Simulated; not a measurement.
## BeSO4 (I-4, No. 82)

These are PBE (plane waves, PAW) values and carry that method's errors.

Run with plane-wave cutoff 500 eV, 12×12×12 k mesh, Fermi–Dirac smearing 0.05 eV, scalar-relativistic PAW data made under PBE.

Cell (relaxed at this level):

```xyz
6
Lattice="-2.3028 2.3028 3.4882 2.3028 -2.3028 3.4882 2.3028 2.3028 -3.4882" Properties=species:S:1:pos:R:3 pbc="T T T"
Be     2.3028     0.0000     1.7441
S      0.0000     0.0000     0.0000
O      3.5273     0.5894     0.8374
O      0.5894     1.0783    -0.8374
O     -1.2245     1.7134     4.3256
O      1.7134     1.2245     2.6508
```

For BeSO4 (I-4, No. 82), the band gap comes out as 6.90 eV (on the SCF k mesh).

Note: the volume lies 6 % above that of the published cell.

The program is a code for electronic structure.
